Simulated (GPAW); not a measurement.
A self-consistent single point of SiS2 (Ibam, 6 atoms in the cell) with GPAW.

Computed with PBE, GPAW PAW datasets PBE (gpaw-data 1.0.1) (plane waves; GPAW).

The change in words: lattice scaled by 0.98. Reference geometry:
```yaml
crystal:
  lattice:
    - [-2.94023, 5.02241, 2.83761]
    - [2.94023, -5.02241, 2.83761]
    - [2.94023, 5.02241, -2.83761]
  atoms:
    - { symbol: Si, position: [0.75000, 0.75000, 0.00000] }
    - { symbol: Si, position: [0.25000, 0.25000, 0.00000] }
    - { symbol: S, position: [0.88475, 0.79856, 0.68331] }
    - { symbol: S, position: [0.11525, 0.20144, 0.31669] }
    - { symbol: S, position: [0.61525, 0.29856, 0.91381] }
    - { symbol: S, position: [0.38475, 0.70144, 0.08619] }
```

Reference input (self-consistent single point, DFT PBE, plane waves, GPAW PAW datasets PBE (gpaw-data 1.0.1)): mode = pw; ecut = 600 eV; xc = PBE; kpts = 6 6 6; mesh shift (steps) = 0 0 0; occupations.name = fermi-dirac; occupations.width = 0.02 eV; nbands = -8; convergence.density = 1e-05 e/electron; convergence.energy = 1e-05 eV/electron; convergence.bands = -6; symmetry.symmorphic = false. This run's input differs from it in these lines:

```diff
@@ -5,5 +5,5 @@
 atoms = Atoms(['Si', 'Si', 'S', 'S', 'S', 'S'],
-              cell=[[-2.940233, 5.022408, 2.837610],
-                    [2.940233, -5.022408, 2.837610],
-                    [2.940233, 5.022408, -2.837610]],
+              cell=[[-2.881428, 4.921960, 2.780858],
+                    [2.881428, -4.921960, 2.780858],
+                    [2.881428, 4.921960, -2.780858]],
               scaled_positions=[[0.750000, 0.750000, 0.000000],
```

Log, with long lists cut:

```
     iter     time        total  log10-change:
                         energy   eigst   dens
iter:   1 --:--:--   -31.645109   +0.44
iter:   2 --:--:--   -31.688282   -0.90  -0.93
iter:   3 --:--:--   -31.353026   -1.75  -0.95
iter:   4 --:--:--   -31.113172   -1.47  -1.06
iter:   5 --:--:--   -31.104165   -2.55  -1.49
   [... 3 lines left out ...]
iter:   9 --:--:--   -31.101361   -4.76  -2.51
iter:  10 --:--:--   -31.101216   -4.97  -2.61
iter:  11 --:--:--   -31.100889   -4.84  -2.78
iter:  12 --:--:--   -31.100887   -5.90  -3.29
iter:  13 --:--:--   -31.100890c  -5.07  -3.33
iter:  14 --:--:--   -31.100862c  -5.85  -3.33
   [... lines left out ...]
iter:  17 --:--:--   -31.100862c  -6.76  -3.96
iter:  18 --:--:--   -31.100862c  -8.35c -4.15
iter:  19 --:--:--   -31.100862c  -6.94  -4.18
iter:  20 --:--:--   -31.100862c  -7.39  -4.17
iter:  21 --:--:--   -31.100862c  -8.00c -4.43
iter:  22 --:--:--   -31.100862c  -8.85c -4.51
iter:  23 --:--:--   -31.100862c  -7.87c -4.52
iter:  24 --:--:--   -31.100862c  -8.99c -4.72
iter:  25 --:--:--   -31.100862c  -9.64c -4.78
iter:  26 --:--:--   -31.100862c  -8.80c -4.81
iter:  27 --:--:--   -31.100862c  -9.40c -4.90
iter:  28 --:--:--   -31.100862c  -9.94c -5.00
iter:  29 --:--:--   -31.100862c -10.19c -5.06c
Converged after 29 iterations.

Dipole moment: (-0.000000, 0.000000, 0.000000) |e|*Ang

Energy contributions relative to reference atoms: (reference = -59203.168091)

Kinetic:        +38.723165
Potential:      -36.857083
External:        +0.000000
XC:             -33.270497
Entropy (-ST):   +0.000000
Local:           +0.303553
SIC:             +0.000000
--------------------------
Free energy:    -31.100862
Extrapolated:   -31.100862

Showing only first 2 kpts
 Kpt  Band  Eigenvalues  Occupancy
  0    14      0.94975    2.00000
  0    15      1.34361    2.00000
  0    16      5.45680    0.00000
  0    17      5.68019    0.00000

  1    14      0.67392    2.00000
  1    15      1.62049    2.00000
  1    16      5.96137    0.00000
  1    17      6.04080    0.00000

Fermi level: 2.71911

Gap: 2.951 eV
Transition (v -> c):
   [... lines left out ...]
Direct gap: 3.154 eV
   [... lines left out ...]
  0 Si    0.00000    0.00000    0.00000
  1 Si    0.00000    0.00000    0.00000
  2 S    -0.22286   -0.21469    0.00000
  3 S     0.22286    0.21469    0.00000
  4 S    -0.22286    0.21469    0.00000
  5 S     0.22286   -0.21469    0.00000

Stress tensor:
    -0.010928    -0.000000     0.000000
    -0.000000    -0.011171     0.000000
     0.000000     0.000000    -0.011886
Stress (GPa, Voigt): [-1.7509 -1.7898 -1.9044  0.      0.     -0.    ]
```

The run converged in 29 iterations. GPAW prints stress with tension positive. Against the reference run the free energy hardly moves (within 1 meV/atom), the pressure goes from -1.87 to 1.82 GPa, the largest force goes from 0.596 to 0.309 eV/Å and the gap on the mesh goes from 2.799 to 2.951 eV.

The starting cell comes from a database of computed structures (which also holds hypothetical and non-ambient phases and stackings), without a prior relaxation at this level. Its lattice was rescaled by a random factor within 2.5 % of one. For this run, on top of that: lattice scaled by 0.98.

Cost on one core of a shared machine: roughly 4 min.
